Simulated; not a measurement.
**MoPt2 (1 1 0) on alpha cristobalite (1 0 1) (film strained to the substrate, started from cuts of the bulks and a machine-learned relaxation; slabs O26Si12 and Mo8Pt16, which can lie off the formulas)**

A periodic stack without vacuum, MoPt2 (1 1 0) on alpha cristobalite (1 0 1) (film strained to the substrate, started from cuts of the bulks and a machine-learned relaxation; slabs O26Si12 and Mo8Pt16, which can lie off the formulas): substrate slab O26Si12, film Mo8Pt16, surface cells [[0, 1], [-1, 0]] and [[2, 1], [0, 1]], film strained by +4.4 and +4.8 %, outermost planes O/O and MoPt/MoPt as cut, which need not be the usual terminations and can put a slab off its formula.

The start was prepared with a machine-learned potential, and the result is one local minimum, with the in-plane cell held and forces under 0.04 eV/Å; the film can end far from its bulk form.

Computed with PBE (plane waves to 420 eV, PAW). Spin–orbit coupling is left out; the runs are not spin-polarised; PBE gaps are too small against experiment. Its k-point mesh 3×5×1, Fermi–Dirac width 0.05 eV.

* **interface area**: 44.4 Å²
* **period**: 23.07 Å
* **heights between the nearest atoms of the two slabs at the two interfaces**: 1.88 and 1.88 Å
* **Mo–O contacts across the interfaces within 1.22 times the sum of covalent radii**: 4, mean 1.91 Å

```xyz
62
Lattice="8.7291 0.0021 0.1948 0.0001 5.0830 -0.0877 4.1592 -1.6826 23.2051" Properties=species:S:1:pos:R:3 pbc="T T T"
O      3.4989     0.2542     1.0266
O      7.6852     2.8229     1.0853
Si     4.8443     3.2994     3.6691
Si     9.2352     0.7174     3.7506
Si     3.4355     0.7339     2.5854
Si     7.7600     3.2416     2.6622
O      6.3236     3.7807     3.1986
O      4.4462     1.9903     2.7892
O      0.5837     0.3588     5.1381
O      3.8268    -0.5348     3.5307
O      8.8339     4.4480     2.8512
O      4.8125     2.8845     5.2384
O      8.1656     1.9230     3.5308
O      1.9421     1.2281     2.9913
Si     1.9532     3.3447     7.7985
Si     6.3484     0.8065     7.8785
Si     9.2732     0.7852     6.8999
Si     4.8728     3.3320     6.7992
O      3.4282     3.8470     7.3356
O     10.3179     2.0072     7.1439
O      6.4036     0.4071     9.4500
O      0.9074    -0.5260     7.6002
O      5.9206     4.5666     6.9456
O     10.6465     2.9826     9.5729
O      5.3028     2.0357     7.6826
O      7.7968     1.3049     7.3367
Si     7.7612     3.3577    12.1331
Si     3.4498     0.7899    12.0622
Si     6.3532     0.7975    11.0241
Si    10.6943     3.3061    11.1632
O      9.2522     3.8360    11.6963
O      7.4038     2.0049    11.3025
O      3.5649     0.5746    13.6762
O      6.7137    -0.5300    11.8866
O      3.0618    -0.6137    11.3368
O      7.6920     3.0694    13.7369
O      2.3322     1.9314    11.7583
O      4.8711     1.3026    11.4598
Mo     3.3071     0.7900    15.5548
Mo     7.8500     3.3284    15.6191
Mo     3.2923     4.3560    17.6043
Mo     7.7726     1.8146    17.7478
Mo    12.0850     2.4233    20.2660
Mo     7.6005    -0.1188    20.2091
Mo    12.0534     0.9246    22.4066
Mo     7.5313     3.4608    22.2540
Pt     6.4119     0.8141    15.7158
Pt    10.6467     3.3175    15.7458
Pt     4.7480     3.3666    15.6333
Pt     9.2427     0.7710    15.7602
Pt     6.3648     4.1672    17.7549
Pt    10.6568     1.6969    17.9993
Pt     4.6982     1.6269    17.7568
Pt     9.1323     4.2367    17.9244
Pt     6.2405     2.5402    19.9522
Pt    10.6804     0.0643    20.2007
Pt     4.7197     0.0007    19.9624
Pt     9.0061     2.6008    20.1191
Pt     6.1388     0.9188    22.2014
Pt    10.6192     3.4121    22.2381
Pt     4.7221     3.4615    22.1264
Pt     8.9728     0.8671    22.2476
```
